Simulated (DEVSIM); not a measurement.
System: Co/Ta2O5/p-Ge capacitor, at 300 K.

| layer (left to right) | material | thickness (nm) | Na (cm⁻³) |
|---|---|---|---|
| 1 | Ta2O5 | 1.90 | - |
| 2 | Ge | 3200 | 3.5e16 |

Metal gate on the left, work function 5 eV. Fixed charge at the semiconductor interface 9.1e10 cm⁻² (in units of +e); no interface traps.

Constants are typed, rounded textbook-type inputs, not results; the design itself was drawn at random and stands for no fabricated device. Values at 300 K.

| parameter | Ta2O5 | Ge |
|---|---|---|
| gap (eV) | 4.4 | 0.664 |
| affinity (eV) | 3.3 | 4 |
| permittivity | 24 | 16 |
| Nc (cm⁻³) | - | 1.04e19 |
| Nv (cm⁻³) | - | 6e18 |

DEVSIM, 1D Poisson equation in equilibrium, Boltzmann statistics, complete ionisation; no quantum confinement or tunnelling. Metal contacts follow the ideal Schottky-Mott rule: no Fermi-level pinning, no interface dipoles.

**Question.** Tabulate band edges, carrier densities and field at 0.75 V on the gate.

**Answer.** Energies count from the Fermi level of the right contact; mesh points crowd at the junctions.

```tsv
x (μm)	Ec (eV)	Ev (eV)	n (cm⁻³)	p (cm⁻³)	field (V/cm)
0.000	0.950	-3.450	< 1e2	< 1e2	23000
0.0007680	0.952	-3.448	< 1e2	< 1e2	23000
0.001457	0.953	-3.447	< 1e2	< 1e2	23000
0.002314	0.256	-0.408	5.2e14	8.5e11	44000
0.004805	0.267	-0.397	3.4e14	1.3e12	43000
0.009021	0.285	-0.379	1.7e14	2.6e12	42000
0.01761	0.319	-0.345	4.5e13	9.8e12	38000
0.04429	0.408	-0.256	1.5e12	3.0e14	28000
0.08945	0.495	-0.169	5.0e10	8.7e15	11000
0.1814	0.530	-0.134	1.3e10	3.3e16	480
0.3688	0.531	-0.133	1.2e10	3.5e16	≈ 0
0.9193	0.531	-0.133	1.2e10	3.5e16	≈ 0
1.805	0.531	-0.133	1.2e10	3.5e16	≈ 0
2.517	0.531	-0.133	1.2e10	3.5e16	≈ 0
2.937	0.531	-0.133	1.2e10	3.5e16	≈ 0
3.072	0.531	-0.133	1.2e10	3.5e16	≈ 0
3.139	0.531	-0.133	1.2e10	3.5e16	≈ 0
3.172	0.531	-0.133	1.2e10	3.5e16	≈ 0
3.191	0.531	-0.133	1.2e10	3.5e16	≈ 0
3.197	0.531	-0.133	1.2e10	3.5e16	≈ 0
3.200	0.531	-0.133	1.2e10	3.5e16	≈ 0
3.202	0.531	-0.133	1.2e10	3.5e16	≈ 0
```
